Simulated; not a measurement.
**How far PBE and r2SCAN part for SrTiO3, biaxial strain +2.56 %, plane normal [001], relaxed out of plane**

Base system: SrTiO3 in the cubic perovskite structure (space group Pm-3m, No. 221; a = 3.936 Å). Axes: x, y, z lie along the cube axes.

(Cell as relaxed with PBE.)

Levels (PAW, earlier PAW set): PBE (420 eV, spin-orbit coupling left out); r2SCAN (500 eV, no SOC).

Each level relaxes its own structure.

| base | PBE | r2SCAN |
|---|---|---|
| volume per atom | 12.20 Å³ | 11.93 Å³ |
| lattice parameter a | 3.936 Å | 3.908 Å |
| band gap | 1.85 eV | 2.27 eV |

Now apply this change: tensile biaxial strain of 2.56 % in the plane normal to [001], as in epitaxy on a mismatched substrate; the out-of-plane cell vector and the atoms relax.

```json
[
 {"quantity": "band gap", "PBE": "1.72 eV", "r2SCAN": "(withheld)"},
 {"quantity": "mean in-plane stress (compression positive)", "PBE": "-7.9 GPa", "r2SCAN": "(withheld)"},
 {"quantity": "out-of-plane strain", "PBE": "-1.47 %", "r2SCAN": "(withheld)"}
]
```

Q: What does r2SCAN give?

A: 
- band gap, r2SCAN: 2.13 eV
- mean in-plane stress (compression positive), r2SCAN: -8.8 GPa
- out-of-plane strain, r2SCAN: -1.44 %

PBE's band gap lies 0.41 eV below r2SCAN's; PBE's in-plane stress lies 0.98 GPa above r2SCAN's. Neither level is exact; r2SCAN is the comparison here, not a measurement.

No phonon test of stability was made. All final runs are without spin polarisation. Many cubic perovskites are stable only at high temperature; tilts and polar distortions were not tested.
